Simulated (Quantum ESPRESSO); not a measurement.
Worked example: self-consistent single point of P₃IrO₉ (P-1, 26 atoms in the cell) in Quantum ESPRESSO

Method: PBEsol, GBRV 1.5 ultrasoft (PBESOL) pseudopotentials (plane waves; Quantum ESPRESSO 7.5).

The input file:

```fortran
&control
    calculation = 'scf',
    prefix = 'P3IrO9',
    outdir = './out',
    pseudo_dir = './',
    tprnfor = .true.,
    tstress = .true.,
/
&system
    ibrav = 0,
    nat = 26,
    ntyp = 3,
    ecutwfc = 40,
    ecutrho = 320,
    occupations = 'smearing',
    smearing = 'gauss',
    degauss = 0.0036749,
/
&electrons
    conv_thr = 1.0d-10,
    mixing_beta = 0.7,
/
ATOMIC_SPECIES
P     30.9738  p_pbesol_v1.5.uspp.F.UPF
Ir   192.2170  ir_pbesol_v1.2.uspp.F.UPF
O     15.9990  o_pbesol_v1.2.uspp.F.UPF
ATOMIC_POSITIONS alat
P     0.4250073406    0.2615274997    1.3019021992
P     0.4297510007    0.8271657829    0.7355353181
P     0.4042915707   -0.1945116258    1.6667665098
P     0.4504667707    1.2832049083    0.3706710075
P     0.1978225470    0.3682800301    0.4638022765
P     0.6569357943    0.7204132524    1.5736352409
Ir    0.0000000000    0.0000000000    0.0000000000
Ir   -0.0726208293    0.5443466413    1.0187187587
O     0.2714931431    1.2074392953    0.1444135712
O     0.5832651983   -0.1187460127    1.8930239462
O     0.3751265926    1.1186237781    0.6309129016
O     0.4796317488   -0.0299304956    1.4065246157
O     0.5263698838    0.4345750904    1.5498379707
O     0.3283884576    0.6541181922    0.4875995467
O     0.8220272079    0.7817377605    1.3334621064
O     0.0327311335    0.3069555221    0.7039754110
O     0.5953372887    0.3077406920    1.0617698134
O     0.2594210527    0.7809525905    0.9756677040
O     0.4538560911    0.1793468256    0.4686921265
O     0.4009022502    0.9093464570    1.5687453909
O     0.7834535935    0.7343865962    1.8428011113
O     0.0713047478    0.3543066863    0.1946364060
O     0.7431008834    1.2475279822    0.3269679728
O     0.1116574580   -0.1588346996    1.7104695446
O     0.7242682805    0.7958209572    0.7679305747
O     0.1304900609    0.2928723254    1.2695069427
K_POINTS automatic
3 2 2  0 0 0
CELL_PARAMETERS bohr
   9.5835759657     0.0000000000     0.0000000000
  -0.5853143212    13.3914232397     0.0000000000
  -0.8066201477    -2.9578484631    19.5259372231
```

Output (repeated stretches shortened):

```
     Message from routine setup:
     using ibrav=0 with symmetry is DISCOURAGED, use correct ibrav instead
     G-vector sticks info
     --------------------
     sticks:   dense  smooth     PW     G-vecs:    dense   smooth      PW
     Sum        3265    1633    461               242277    85617   12647

     bravais-lattice index     =            0
     lattice parameter (alat)  =       9.5836  a.u.
     unit-cell volume          =    2505.9143 (a.u.)^3
     number of atoms/cell      =           26
     number of atomic types    =            3
     number of electrons       =       168.00
     number of Kohn-Sham states=          101
     kinetic-energy cutoff     =      40.0000  Ry
     charge density cutoff     =     320.0000  Ry
     scf convergence threshold =      1.0E-10
     mixing beta               =       0.7000
     number of iterations used =            8  plain     mixing
     Exchange-correlation= SLA  PW   PSX  PSC
                           (   1   4  10   8   0   0   0)

     crystal axes: (cart. coord. in units of alat)
               a(1) = (   1.000000   0.000000   0.000000 )
               a(2) = (  -0.061075   1.397331   0.000000 )
               a(3) = (  -0.084167  -0.308637   2.037438 )

     reciprocal axes: (cart. coord. in units 2 pi/alat)
               b(1) = (  1.000000  0.043708  0.047931 )
               b(2) = ( -0.000000  0.715650  0.108409 )
               b(3) = (  0.000000 -0.000000  0.490813 )

     ./p_pbesol_v1.5.uspp.F.UPF
     Pseudo is Ultrasoft + core correction, Zval =  5.0
     Using radial grid of  903 points,  6 beta functions with:
     Q(r) pseudized with  8 coefficients,  rinner =    1.300   1.300   1.300
                                                       1.300   1.300

     ./ir_pbesol_v1.2.uspp.F.UPF
     Pseudo is Ultrasoft + core correction, Zval = 15.0
     Using radial grid of  983 points,  7 beta functions with:
   [... lines left out ...]
        24        O      tau(  24) = (   0.1116575  -0.1588347   1.7104695  )
        25        O      tau(  25) = (   0.7242683   0.7958210   0.7679306  )
        26        O      tau(  26) = (   0.1304901   0.2928723   1.2695069  )

     number of k points=     8  Gaussian smearing, width (Ry)=  0.0037
                       cart. coord. in units 2pi/alat
        k(    1) = (   0.0000000   0.0000000   0.0000000), wk =   0.1666667
        k(    2) = (   0.0000000   0.0000000  -0.2454063), wk =   0.1666667
        k(    3) = (   0.0000000  -0.3578251  -0.0542044), wk =   0.1666667
        k(    4) = (   0.0000000  -0.3578251  -0.2996107), wk =   0.1666667
        k(    5) = (   0.3333333   0.0145694   0.0159771), wk =   0.3333333
        k(    6) = (   0.3333333   0.0145694  -0.2294292), wk =   0.3333333
        k(    7) = (   0.3333333  -0.3432558  -0.0382274), wk =   0.3333333
        k(    8) = (   0.3333333  -0.3432558  -0.2836337), wk =   0.3333333

     Dense  grid:   242277 G-vectors     FFT dimensions: (  60,  80, 120)

     Smooth grid:    85617 G-vectors     FFT dimensions: (  40,  54,  80)

     Initial potential from superposition of free atoms

     starting charge     166.9990, renormalised to     168.0000

     negative rho (up, down):  7.265E-01 0.000E+00
     Self-consistent Calculation

     iteration #  1     ecut=    40.00 Ry     beta= 0.70
     Davidson diagonalization with overlap
     ethr =  1.00E-02,  avg # of iterations =  3.0

     negative rho (up, down):  6.275E-01 0.000E+00

     total energy              =   -1033.80917746 Ry
     estimated scf accuracy    <       6.93047327 Ry

     iteration #  2     ecut=    40.00 Ry     beta= 0.70
     Davidson diagonalization with overlap
     ethr =  4.13E-03,  avg # of iterations =  3.0

     negative rho (up, down):  6.772E-01 0.000E+00

     total energy              =   -1034.61741215 Ry
     estimated scf accuracy    <      11.87994160 Ry

     iteration #  3     ecut=    40.00 Ry     beta= 0.70
     Davidson diagonalization with overlap
     ethr =  4.13E-03,  avg # of iterations =  2.0

     negative rho (up, down):  6.620E-01 0.000E+00

     total energy              =   -1037.01047290 Ry
     estimated scf accuracy    <       0.77209003 Ry

   [... 11 blocks of this kind left out ...]

     iteration # 15     ecut=    40.00 Ry     beta= 0.70
     Davidson diagonalization with overlap
     ethr =  2.78E-13,  avg # of iterations =  4.8

     negative rho (up, down):  6.539E-01 0.000E+00

     total energy              =   -1037.13201280 Ry
     estimated scf accuracy    <          1.4E-10 Ry

     iteration # 16     ecut=    40.00 Ry     beta= 0.70
     Davidson diagonalization with overlap
     ethr =  1.00E-13,  avg # of iterations =  2.2

     negative rho (up, down):  6.539E-01 0.000E+00
     End of self-consistent calculation

          k = 0.0000 0.0000 0.0000 ( 10709 PWs)   bands (ev):

   -44.2344 -44.2009 -44.1935 -44.1795 -44.1777 -44.1432 -19.2096 -19.1489
   -17.8628 -17.8237 -17.8193 -17.7694 -16.1668 -16.0044 -15.9724 -15.8954
   -15.8018 -15.5569 -15.2781 -15.2656 -15.1972 -15.1590 -15.1049 -15.0666
    -8.1041  -7.9474  -7.8646  -7.8194  -5.4124  -5.3042  -4.7398  -4.0889
    -3.9490  -3.6905  -3.4541  -3.3718  -3.2700  -3.2353  -2.8297  -2.8278
    -2.5261  -2.2394  -2.1116  -2.0878  -1.7789  -1.5089  -1.4782  -1.2807
    -1.2163  -1.0834  -0.9586  -0.8006  -0.5727  -0.3967  -0.2670  -0.0984
    -0.0608   0.2133   0.3584   0.4081   0.4848   0.5441   0.6819   0.7118
     0.7405   0.7774   0.8560   1.1377   1.2956   1.3223   1.3972   1.5297
     1.5804   1.6349   1.7411   1.9140   2.0277   2.0458   4.1018   4.1528
     4.1893   4.2575   4.3177   4.6199   6.7097   6.8284   7.0342   7.1048
     7.9422   9.3247  10.3197  10.3309  10.4622  10.5634  10.6367  10.9424
    11.0290  11.1138  11.3612  11.5169  11.6549

          k = 0.0000 0.0000-0.2454 ( 10702 PWs)   bands (ev):

   -44.2344 -44.2009 -44.1935 -44.1795 -44.1777 -44.1432 -19.1826 -19.1778
   -17.8269 -17.8217 -17.8215 -17.8033 -16.1360 -16.0859 -15.9263 -15.9207
   -15.6890 -15.6638 -15.2694 -15.2392 -15.1684 -15.1620 -15.1298 -15.0784
    -8.0353  -8.0150  -7.8510  -7.8422  -5.3648  -5.3572  -4.4596  -4.4202
    -3.8944  -3.6940  -3.5002  -3.4447  -3.3421  -3.1696  -2.8069  -2.6627
    -2.4635  -2.3269  -2.0629  -2.0474  -1.8101  -1.5760  -1.5396  -1.4458
    -1.0660  -1.0527  -0.9900  -0.8827  -0.4588  -0.3676  -0.1806  -0.0821
     0.0472   0.1366   0.1390   0.5033   0.5711   0.5722   0.6169   0.6960
     0.8228   0.8351   0.9756   1.0551   1.1175   1.2543   1.4327   1.5057
     1.5867   1.6574   1.7584   1.9085   1.9600   2.0130   4.1259   4.1462
     4.2335   4.2439   4.4683   4.5004   6.8014   6.8361   6.9118   7.0969
     8.4888   8.5371  10.1702  10.2342  10.7005  10.7604  10.8200  10.9541
    11.0345  11.1619  11.4494  11.5126  11.6264

   [... 6 blocks of this kind left out ...]

     the Fermi energy is     5.0449 ev

   [... lines left out ...]
!    total energy              =   -1037.13201280 Ry
   [... lines left out ...]

     negative rho (up, down):  6.539E-01 0.000E+00

     Forces acting on atoms (cartesian axes, Ry/au):

     atom    1 type  1   force =     0.00255080    0.01254275   -0.00313396
     atom    2 type  1   force =    -0.00255080   -0.01254275    0.00313396
     atom    3 type  1   force =     0.00535402   -0.00476028    0.01039563
     atom    4 type  1   force =    -0.00535402    0.00476028   -0.01039563
     atom    5 type  1   force =    -0.00108454   -0.00353573    0.00544840
     atom    6 type  1   force =     0.00108454    0.00353573   -0.00544840
   [... 15 lines left out ...]
     atom   22 type  3   force =    -0.00158590   -0.01511025   -0.00557796
     atom   23 type  3   force =     0.00462320    0.00706491   -0.01524161
     atom   24 type  3   force =    -0.00462320   -0.00706491    0.01524161
     atom   25 type  3   force =     0.00500702   -0.00960725    0.01298968
     atom   26 type  3   force =    -0.00500702    0.00960725   -0.01298968

     Total force =     0.066110     Total SCF correction =     0.000007

     negative rho (up, down):  6.539E-01 0.000E+00
          total   stress  (Ry/bohr**3)                   (kbar)     P=      -35.10
  -0.00024074   0.00000287  -0.00000083          -35.41        0.42       -0.12
   0.00000287  -0.00023678   0.00000035            0.42      -34.83        0.05
  -0.00000083   0.00000035  -0.00023821           -0.12        0.05      -35.04

   JOB DONE.
```

The run converged in 16 iterations.

The starting cell comes from a database of computed structures (which also holds hypothetical and non-ambient phases and stackings), without a prior relaxation at this level. Its lattice was rescaled by a random factor within 2.5 % of one. With a pressure of about -4 GPa the cell is away from its equilibrium volume at this level.

Cost on one core of a shared machine: roughly 7 min.
